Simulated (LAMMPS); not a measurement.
Molecular dynamics of Ni (fcc), a cell 115 Å long along the (001) normal (6272 atoms) with 43 % of it melted and the whole then held at 1560 K and zero normal pressure.

All values are model results, not measurements: classical MD, pair style meam, file MoCoNiVFeAlCr_2nn.meam (LAMMPS).

Q: Estimate the interface speed (growth positive), the direction for this model.

A: interface speed (growth positive): 153 ± 6 m/s; direction: the crystal grows.
